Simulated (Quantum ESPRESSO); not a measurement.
Input and output of a self-consistent single point for Bi (P-1, 2 atoms in the cell) (Quantum ESPRESSO).

Computed with PBE, SSSP 1.1.2 efficiency (PBE) pseudopotentials (plane waves; Quantum ESPRESSO 7.5).

```xyz
2
Lattice="4.1658 -2.2750 0.0000 4.1658 2.2750 0.0000 2.9234 0.0000 3.7394" Properties=species:S:1:pos:R:3 pbc="T T T"
Bi     2.6365    -0.0058     0.8614
Bi     8.6186     0.0058     2.8780
```

Reference input (self-consistent single point, DFT, PBE, plane waves, SSSP 1.1.2 efficiency (PBE) pseudopotentials): ecutwfc = 40 Ry; ecutrho = 320 Ry; occupations = smearing; smearing = gaussian; degauss = 0.019992 Ry; potentials = {Bi: Bi_pbe_v1.uspp.F.UPF}; K_POINTS = automatic 7 7 7 0 0 0; conv_thr = 1e-11 Ry. This run's input differs from it in these lines:

```diff
@@ -14,4 +14,4 @@
   ntyp = 1,
-  ecutwfc = 40,
-  ecutrho = 320,
+  ecutwfc = 16,
+  ecutrho = 128,
   occupations = 'smearing',
```

Output (repeated stretches shortened):

```
     Self-consistent Calculation

     iteration #  1     ecut=    16.00 Ry     beta= 0.70

---- Real-time Memory Report at c_bands before calling an iterative solver
            80 MiB given to the printing process from OS
            40 MiB allocation reported by mallinfo(arena+hblkhd)
------------------

     negative rho (up, down):  7.875E-02 0.000E+00

     total energy              =    -370.10079706 Ry
     estimated scf accuracy    <       1.28992727 Ry

     iteration #  2     ecut=    16.00 Ry     beta= 0.70

---- Real-time Memory Report at c_bands before calling an iterative solver
   [... lines left out ...]
           111 MiB given to the printing process from OS
            75 MiB allocation reported by mallinfo(arena+hblkhd)
------------------

     negative rho (up, down):  8.451E-02 0.000E+00

     total energy              =    -370.47681225 Ry
     estimated scf accuracy    <          5.7E-11 Ry

     iteration # 11     ecut=    16.00 Ry     beta= 0.70

---- Real-time Memory Report at c_bands before calling an iterative solver
           111 MiB given to the printing process from OS
            75 MiB allocation reported by mallinfo(arena+hblkhd)
------------------

     negative rho (up, down):  8.451E-02 0.000E+00
     End of self-consistent calculation

     the Fermi energy is     9.6660 ev

!    total energy              =    -370.47681225 Ry
     estimated scf accuracy    <          3.1E-14 Ry
     smearing contrib. (-TS)   =      -0.00065423 Ry
     internal energy E=F+TS    =    -370.47615802 Ry

     convergence has been achieved in  11 iterations

     negative rho (up, down):  8.451E-02 0.000E+00

     Forces acting on atoms (cartesian axes, Ry/au):

     atom    1 type  1   force =     0.00531306    0.00119541    0.00445306
     atom    2 type  1   force =    -0.00531306   -0.00119541   -0.00445306

     Total force =     0.009949     Total SCF correction =     0.000000

     negative rho (up, down):  8.451E-02 0.000E+00
          total   stress  (Ry/bohr**3)                   (kbar)     P=       12.47
   0.00006743   0.00000853   0.00002272            9.92        1.25        3.34
   0.00000853   0.00009802   0.00000909            1.25       14.42        1.34
   0.00002272   0.00000909   0.00008879            3.34        1.34       13.06

   JOB DONE.
```

The run converged in 11 iterations. Against the reference run the free energy rises by 473 meV/atom, the pressure goes from 0.95 to 1.25 GPa and the largest force goes from 0.189 to 0.181 eV/Å.

The starting cell has typed, rounded lattice constants, without a prior relaxation at this level. Its atoms were displaced at random from the sites of space group no. 166. At the lowered cutoff the pressure carries the error of an incomplete plane-wave basis.

Cost on one core of a shared machine: roughly 40 s.
